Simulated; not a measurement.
**P6_3/mmc Zr2BSe, response to strain**

Take Zr$_{2}$BSe (space group P6_3/mmc, No. 194; a = 3.5340 Å, c = 12.5781 Å; Cr$_{2}$AlC-type MAX-phase structure, built by putting the elements on the sites of a known structure type and relaxed) as the base. Axes: x lies along a and z along c of the hexagonal cell.

Strains are applied to the cell and any free atomic positions relax; under biaxial strain the out-of-plane vector relaxes too.

Computed with PBEsol, without spin-orbit coupling.

Notes on the quantities. pressure: mean of the normal stresses, compression positive.

```tsv
variant	pressure	shortest interatomic distance
base	0.0 GPa	4.549 bohr
biaxial strain −4.79 %, plane normal [001], relaxed out of plane	9.8 GPa	4.443 bohr
biaxial strain −1.73 %, plane normal [001], relaxed out of plane	3.3 GPa	4.508 bohr
biaxial strain +2.49 %, plane normal [001], relaxed out of plane	-4.2 GPa	4.611 bohr
uniaxial strain ε_zz = +2.63 %	___	___
```

### Question
What belongs in the blanks?

### Answer

- uniaxial strain ε_zz = +2.63 %, pressure: -3.7 GPa
- uniaxial strain ε_zz = +2.63 %, shortest interatomic distance: 4.572 bohr

Without a gap, meshes like the base's 15×15×4 leave anisotropic stresses uncertain by several tenths of a GPa, and small strain energies with them. Stability against distortions was not tested. The final runs are not spin-polarised.
